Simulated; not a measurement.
**V2O3 under a change: pressure 3 GPa**

The reference is V2O3 in the corundum structure (space group R-3c, No. 167; a = 4.973 Å, c = 14.009 Å (hexagonal axes); ferromagnetic).

The change: a hydrostatic pressure of 3 GPa.

Level of theory: r2SCAN, no SOC. Γ-centred 11×11×11 mesh, Fermi–Dirac width 0.05 eV.

```tsv
quantity	base	changed	shift
density	4.98 g/cm³	5.04 g/cm³	+0.06 g/cm³
lattice parameter a	4.973 Å	4.951 Å	-0.022 Å
c/a ratio	2.817	2.819	+0.002
shortest interatomic distance	1.969 Å	1.961 Å	-0.0088 Å
enthalpy H = E + PV relative to the base's energy	–	+0.19 eV/atom	–
band gap	zero	zero	–
magnetic state	ferromagnetic	ferromagnetic	–
largest site moment	1.54 μB	1.53 μB	-0.01 μB
```

Cost of the whole job for the changed cell (relaxation, final SCF and bands): about 16 core-minutes (a rough figure).

Other magnetic orders, which the real material may have, were not ruled out. Load acts through the strain it causes; cell and atoms are relaxed under it. Stability against distortions was not tested. No Hubbard U is applied, and correlation can decide whether such a compound is a metal.
